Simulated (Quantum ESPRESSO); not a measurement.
Output of a Quantum ESPRESSO run (abridged):

```
     Message from routine setup:
     using ibrav=0 with symmetry is DISCOURAGED, use correct ibrav instead
     G-vector sticks info
     --------------------
     sticks:   dense  smooth     PW     G-vecs:    dense   smooth      PW
     Sum        1617    1617    437               105353   105353   15263

     bravais-lattice index     =            0
     lattice parameter (alat)  =       7.7400  a.u.
     unit-cell volume          =     994.3468 (a.u.)^3
     number of atoms/cell      =            6
     number of atomic types    =            3
     number of electrons       =        84.00
     number of Kohn-Sham states=           50
     kinetic-energy cutoff     =      85.0000  Ry
     charge density cutoff     =     340.0000  Ry
     scf convergence threshold =      1.0E-10
     mixing beta               =       0.4000
     number of iterations used =            8  plain     mixing
     Exchange-correlation= PBESOL
                           (   1   4  10   8   0   0   0)

     crystal axes: (cart. coord. in units of alat)
               a(1) = (   1.000000   0.000000   0.000000 )
               a(2) = (   0.000000   1.000000   0.000000 )
               a(3) = (   0.000000   0.000000   2.144415 )

     reciprocal axes: (cart. coord. in units 2 pi/alat)
               b(1) = (  1.000000  0.000000  0.000000 )
               b(2) = (  0.000000  1.000000  0.000000 )
               b(3) = (  0.000000  0.000000  0.466328 )

     ./Zr.upf
     Pseudo is Norm-conserving + core correction, Zval = 12.0
     Using radial grid of 1604 points,  6 beta functions with:

     ./Sn.upf
     Pseudo is Norm-conserving + core correction, Zval = 14.0
     Using radial grid of 1630 points,  8 beta functions with:

     ./Te.upf
     Pseudo is Norm-conserving + core correction, Zval = 16.0
     Using radial grid of 1294 points,  9 beta functions with:

     atomic species   valence    mass     pseudopotential
     Zr               12.00    91.22400     Zr( 1.00)
     Sn               14.00   118.71000     Sn( 1.00)
     Te               16.00   127.60000     Te( 1.00)

     16 Sym. Ops., with inversion, found ( 8 have fractional translation)

   Cartesian axes

     site n.     atom                  positions (alat units)
         1        Zr     tau(   1) = (   0.5000000   0.0000000   0.5652034  )
         2        Zr     tau(   2) = (   0.0000000   0.5000000   1.5792115  )
         3        Sn     tau(   3) = (   0.0000000   0.0000000   0.0000000  )
         4        Sn     tau(   4) = (   0.5000000   0.5000000   0.0000000  )
         5        Te     tau(   5) = (   0.5000000   0.0000000   1.3282720  )
         6        Te     tau(   6) = (   0.0000000   0.5000000   0.8161429  )

     number of k points=    12  Gaussian smearing, width (Ry)=  0.0100
                       cart. coord. in units 2pi/alat
        k(    1) = (   0.0000000   0.0000000   0.0000000), wk =   0.0266667
        k(    2) = (   0.0000000   0.0000000   0.1554426), wk =   0.0533333
        k(    3) = (   0.0000000   0.2000000   0.0000000), wk =   0.1066667
   [... 9 lines left out ...]

     Dense  grid:   105353 G-vectors     FFT dimensions: (  48,  48, 100)

     Initial potential from superposition of free atoms

     starting charge      83.9925, renormalised to      84.0000

     Self-consistent Calculation

     iteration #  1     ecut=    85.00 Ry     beta= 0.40
     Davidson diagonalization with overlap
     ethr =  1.00E-02,  avg # of iterations =  2.3

     Threshold (ethr) on eigenvalues was too large:
     Diagonalizing with lowered threshold

     Davidson diagonalization with overlap
     ethr =  1.21E-04,  avg # of iterations =  6.3

     total energy              =    -935.75821282 Ry
     estimated scf accuracy    <       0.12476511 Ry

     iteration #  2     ecut=    85.00 Ry     beta= 0.40
     Davidson diagonalization with overlap
     ethr =  1.49E-04,  avg # of iterations =  4.0

     total energy              =    -935.76571491 Ry
     estimated scf accuracy    <       0.14257315 Ry

     iteration #  3     ecut=    85.00 Ry     beta= 0.40
     Davidson diagonalization with overlap
     ethr =  1.49E-04,  avg # of iterations =  2.7

     total energy              =    -935.78535484 Ry
     estimated scf accuracy    <       0.00984456 Ry

   [... 9 blocks of this kind left out ...]

     iteration # 13     ecut=    85.00 Ry     beta= 0.40
     Davidson diagonalization with overlap
     ethr =  8.51E-13,  avg # of iterations =  2.0

     total energy              =    -935.78637945 Ry
     estimated scf accuracy    <          2.5E-10 Ry

     iteration # 14     ecut=    85.00 Ry     beta= 0.40
     Davidson diagonalization with overlap
     ethr =  2.98E-13,  avg # of iterations =  3.8

     End of self-consistent calculation

          k = 0.0000 0.0000 0.0000 ( 13189 PWs)   bands (ev):

   -36.2031 -36.2029 -23.7595 -23.7502 -23.7494 -23.7443 -23.7394 -23.7394
   -23.7344 -23.7298 -23.7298 -23.7281 -14.2635 -14.2635 -14.2630 -14.2630
   -14.1990 -14.1841  -8.3845  -8.1691  -8.0365  -7.9634  -7.9634  -7.7802
    -7.7802  -7.7574  -7.7132  -7.5561   0.4805   2.1211   2.8337   8.9515
     8.9916  10.1230  10.2723  10.2723  11.0083  11.0083  11.6833  12.3732
    12.3732  13.0753  13.5508  13.6510  14.1175  14.1973  14.3449  14.3449
    15.8939  16.6448

          k = 0.0000 0.0000 0.1554 ( 13169 PWs)   bands (ev):

   -36.2031 -36.2030 -23.7595 -23.7502 -23.7494 -23.7443 -23.7394 -23.7394
   -23.7344 -23.7298 -23.7298 -23.7281 -14.2645 -14.2645 -14.2620 -14.2620
   -14.1968 -14.1863  -8.3845  -8.1691  -8.0365  -7.9634  -7.9634  -7.7802
    -7.7802  -7.7574  -7.7132  -7.5561   0.5423   1.8601   3.0693   8.1692
    10.1540  10.2817  10.2817  10.3242  10.9681  10.9681  11.5393  11.9964
    12.3968  12.3968  13.8444  13.9252  14.1198  14.1947  14.5373  14.5373
    15.7436  16.2835

   [... 10 blocks of this kind left out ...]

     the Fermi energy is    13.5738 ev

!    total energy              =    -935.78637945 Ry
     estimated scf accuracy    <          5.2E-11 Ry
     smearing contrib. (-TS)   =      -0.00168071 Ry
     internal energy E=F+TS    =    -935.78469874 Ry

     The total energy is F=E-TS. E is the sum of the following terms:
     one-electron contribution =    -279.02190048 Ry
     hartree contribution      =     185.30585058 Ry
     xc contribution           =    -224.73832432 Ry
     ewald contribution        =    -617.33032452 Ry

     convergence has been achieved in  14 iterations

     Forces acting on atoms (cartesian axes, Ry/au):

     atom    1 type  1   force =     0.00000000    0.00000000    0.00348600
     atom    2 type  1   force =     0.00000000    0.00000000   -0.00348600
     atom    3 type  2   force =     0.00000000    0.00000000    0.00000000
     atom    4 type  2   force =     0.00000000    0.00000000    0.00000000
     atom    5 type  3   force =     0.00000000    0.00000000   -0.00408673
     atom    6 type  3   force =     0.00000000    0.00000000    0.00408673

     Total force =     0.007597     Total SCF correction =     0.000069

          total   stress  (Ry/bohr**3)                   (kbar)     P=      -31.71
  -0.00022246   0.00000000   0.00000000          -32.73        0.00        0.00
   0.00000000  -0.00022246   0.00000000            0.00      -32.73        0.00
   0.00000000   0.00000000  -0.00020173            0.00        0.00      -29.68

   JOB DONE.
```

Reconstruct the input of this run.

Other spellings and defaults could give the same log, and not every line can be read from it. The input that was run (DFT, PBEsol, plane waves, PseudoDojo standard norm-conserving (PBESOL) pseudopotentials):

```fortran
&CONTROL
   calculation = 'scf',
   prefix = 'pwscf',
   outdir = './out',
   pseudo_dir = './',
   tprnfor = .true.,
   tstress = .true.,
/
&SYSTEM
   ibrav = 0,
   nat = 6,
   ntyp = 3,
   ecutwfc = 85,
   occupations = 'smearing',
   smearing = 'gauss',
   degauss = 0.0099958,
/
&ELECTRONS
   conv_thr = 1e-10,
   mixing_beta = 0.4,
/
ATOMIC_SPECIES
Zr    91.2240  Zr.upf
Sn   118.7100  Sn.upf
Te   127.6000  Te.upf
CELL_PARAMETERS {angstrom}
   4.095851000     0.000000000     0.000000000
   0.000000000     4.095851000     0.000000000
   0.000000000     0.000000000     8.783204000
ATOMIC_POSITIONS {crystal}
Zr    0.500000000    0.000000000    0.263570000
Zr    0.000000000    0.500000000    0.736430000
Sn    0.000000000    0.000000000    0.000000000
Sn    0.500000000    0.500000000    0.000000000
Te    0.500000000    0.000000000    0.619410000
Te    0.000000000    0.500000000    0.380590000
K_POINTS {automatic}
5 5 3  0 0 0
```

The starting cell comes from a database of computed structures (which also holds hypothetical and non-ambient phases and stackings), without a prior relaxation at this level. Its lattice was rescaled by a random factor within 2.5 % of one. With a pressure of about -3 GPa the cell is away from its equilibrium volume at this level.
